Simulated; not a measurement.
Si under a change: pressure 0.3 GPa

The reference is Si (space group Ia-3, No. 206; a = 6.601 Å).

It is then changed as follows: cell and atoms relaxed at a pressure of 0.3 GPa.

Calculations: PBEsol/PAW, no SOC, earlier PAW set. Γ-centred 10×10×10 mesh, Fermi–Dirac width 0.05 eV.

```csv
quantity,base,changed,shift
volume per atom,17.98 Å³,17.92 Å³,-0.06 Å³
density,2.59 g/cm³,2.60 g/cm³,+0.01 g/cm³
lattice parameter a,6.601 Å,6.594 Å,-0.007 Å
shortest interatomic distance,2.339 Å,2.339 Å,-0.0007 Å
enthalpy H = E + PV relative to the base's energy,–,+0.03 eV/atom,–
band gap,zero,zero,–
```

Final structure:

```xyz
8
Lattice="-3.2972 3.2972 3.2972 3.2972 -3.2972 3.2972 3.2972 3.2972 -3.2972" Properties=species:S:1:pos:R:3 pbc="T T T"
Si     0.6751     0.6751     0.6751
Si    -0.6751     2.6220     0.6751
Si     0.6751    -0.6751     2.6220
Si     2.6220     0.6751    -0.6751
Si     2.6220     2.6220     2.6220
Si     0.6751     3.9723    -0.6751
Si    -0.6751     0.6751     3.9723
Si     3.9723    -0.6751     0.6751
```

Load acts through the strain it causes; cell and atoms are relaxed under it. No phonon test of stability was made. This is not the structure that Si has at room temperature and ambient pressure. The zero or small gap of Si can change with the level of theory.
